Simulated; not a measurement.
A hop of interstitial Zn in zinc-blende AlAs, charge state +2

Consider interstitial Zn in zinc-blende AlAs, charge state +2. Method: PBE, PAW (plane waves to 420 eV).

64-site cell at the relaxed PBE lattice, one k-point at (0.250, 0.250, 0.250), smearing 0.01 eV, spin-restricted, no finite-size correction. Energies are static. The charge state is imposed; whether it is stable for some Fermi level was not computed. Sites that were not tried may lie lower.

Barriers: single points on a 2×2×2 k-point mesh shifted by half a step at the bands' geometries.

| Route | Start site over the lowest site run (eV) | Hop (Å) | Forward barrier (eV) | Backward barrier (eV) | Neighbours at the start | Neighbours at the saddle | Saddle order | Forward, on the band's own sampling (eV) |
|---|---|---|---|---|---|---|---|---|
| a direct jump of one Zn atom | 0.00 | 2.46 | 0.51 | 0.07 | 3 Al at 2.94, 3 Al at 2.98; 4 As at 2.52 Å | 2 Al at 2.58, Al at 2.60, Al at 3.24; 3 As at 2.53 Å | not checked, on a symmetry element | 0.49 |

The hop leads from the site with four As neighbours to a higher one with four Al neighbours. Paths come from nudged elastic bands with a climbing image.  A band can be held on a symmetry element, so unchecked saddle points there may be too high.
